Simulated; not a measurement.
Checking a run of the program on a (100) slab of Ba (cut from a parent of space group no. 229; 4 atoms in the cell). The aim is a self-consistent single point with DFT, PBE, plane waves, PAW files.

The input file:

Input:
```yaml
crystal:
  lattice:
    - [5.02000000, 0.00000000, 0.00000000]
    - [0.00000000, 5.02000000, 0.00000000]
    - [0.00000000, 0.00000000, 21.53000000]
  atoms:
    - { symbol: Ba, position: [0.06212800, -0.18707000, 9.53522800] }
    - { symbol: Ba, position: [2.41630700, 2.60053600, 6.86548600] }
    - { symbol: Ba, position: [0.09441100, 0.03099800, 14.57159000] }
    - { symbol: Ba, position: [2.44715500, 2.57553600, 12.08767400] }
basis:
  ecutwfc: 420.0
kpoints:
  mp_grid: { grid: [4, 4, 1] }
hamiltonian:
  xc: pbe
  pseudopotentials: { paw: { folder: ./paw }, kind: paw }
efield:
  axis: 3
  dipole_correction: true
scf:
  occupations: { method: methfessel_paxton, width: 0.05 }
output:
  forces: true
  eigenvalues: true
```

The program printed (abridged):

```
WARN dft: RAYON_NUM_THREADS=1 ignored (pool sized by the plan → 1); use --threads N
Pseudopotentials: kind: paw
Pseudopotential: Ba, paw, valence charge 10
Crystal: 4 atoms, lattice volume = 542.565 Å³
Basis set: ecut = 420 eV, 10603 PW (Γ), exchange–correlation on 72×72×288 points (8 copies of the dense FFT grid, shifted against one another)
Bands: 24, of which v1, the nominal top of the filled ones, is band 20 counted from 1 (19 counted from 0)
Symmetry: 1 space group operations
Space group: P1 (ITA 1), of the structure as read, at distance tolerance 8.2e-5 Å
k-points: 10 of 16 (time reversal used)
Initial density: superposition of atomic densities (neutral atoms: chi_scale 0, normalization atom)
Initial wavefunctions: pseudopotential atomic-orbital guess
Eigensolver: davidson
Functional: x = pbe(κ = 0.804, μ = 0.2195149727645171), c = pbe(β = 0.06672455060314922)
SCF iter   1: F=—  HF=-23768.207536 eV  |F-HF|=—  |Δ(HF+E_count)|=         —  Δρ=1.41e-1  dr2=4.67e2  ethr=3.10e-3  p=-0.002 e·Å  D=-8.02e-4 V/Å  ΔV_dip=0.02 eV  dr2_dipole=2.22e2  V_vac-E_F(+/−)=12.77/12.77 eV  ⟨swp⟩=19.8  Hψ=3058  notcnv=0
all-band conjugate gradients solve this SCF's bands
efield: sawtooth ramp at fractional position 0.2615 (placed from the atoms, in the widest stretch of the axis that holds none …
   [... lines left out ...]
WARN: efield: at this solve's end the planar-averaged density reaches 3.17e-3 e/Å³ inside the ramp window [0.2150, 0.4079] (bound 1e-5 e/Å³) …
SCF 1 converged in 29 iterations: F = -23685.553932 eV  dr2 = 4.82e-8
Stability not checked (fill_not_monotonic)
Free energy (F): -23685.553932 eV
Internal energy: -23685.550824 eV  (E = F + TS)
E sigma→0 (E₀):  -23685.553155 eV
Entropy (-TS):   -0.003107 eV (-0.777 meV/atom)
Fermi energy:    1.045276 eV
Dipole field:    D = 0.039028 V/Å  (p = 0.117021 e·Å, saw-weighted, corrected)
Work function:   Φ+ = withheld (plateau slope 3.9e-1 eV/Å)   Φ− = withheld (plateau slope 1.4e-1 eV/Å)
   [... lines left out ...]
Levels:          The Fermi level and band energies are counted from a zero that moves with the ramp; work functions are not
   [... lines left out ...]
--- Forces (eV/Å), atoms counted from 1 ---
  atom   1  Ba   -38.26841424  -257.93538508  -184.83501741
  atom   2  Ba    -0.00876892     0.00925300     0.14869822
  atom   3  Ba    38.26848090   257.93288255   184.91444777
  atom   4  Ba     0.00872817    -0.00677799    -0.23269518
```

Problem. Is anything amiss in this input, and did it matter?

Solution. The run is not sound. The fault is fractional and Cartesian coordinates mixed up. Numbers meant as fractions of the cell vectors were read as lengths, or the reverse, so the atoms sit in the wrong places. To fix it, make label and numbers agree, by changing either. The run converged in 29 iterations without an error; against the sound input the free energy goes up by 28.0 eV/atom and the largest force goes from 0.427 to 319.7 eV/Å.

An input that runs soundly differs in these lines (not the only fix; some lines may just follow from the change or write a value another way):
```diff
-    - { symbol: Ba, position: [0.06212800, -0.18707000, 9.53522800] }
-    - { symbol: Ba, position: [2.41630700, 2.60053600, 6.86548600] }
-    - { symbol: Ba, position: [0.09441100, 0.03099800, 14.57159000] }
-    - { symbol: Ba, position: [2.44715500, 2.57553600, 12.08767400] }
+    - { symbol: Ba, position: [0.01237600, -0.03726500, 0.44288100] }
+    - { symbol: Ba, position: [0.48133600, 0.51803500, 0.31888000] }
+    - { symbol: Ba, position: [0.01880700, 0.00617500, 0.67680400] }
+    - { symbol: Ba, position: [0.48748100, 0.51305500, 0.56143400] }
```

With that input, the run converged in 13 iterations: free energy E − TS (on the zero of these files) -23797.6737 eV; Fermi level (on the code's own zero) 1.59 eV; largest force (vector length) 0.427 eV/Å (DFT, PBE, plane waves, PAW files).

On the sound input: the starting cell has typed, rounded lattice constants, without a prior relaxation at this level. The slab is cut from that crystal, and its faces are unrelaxed. Its atoms were displaced at random.
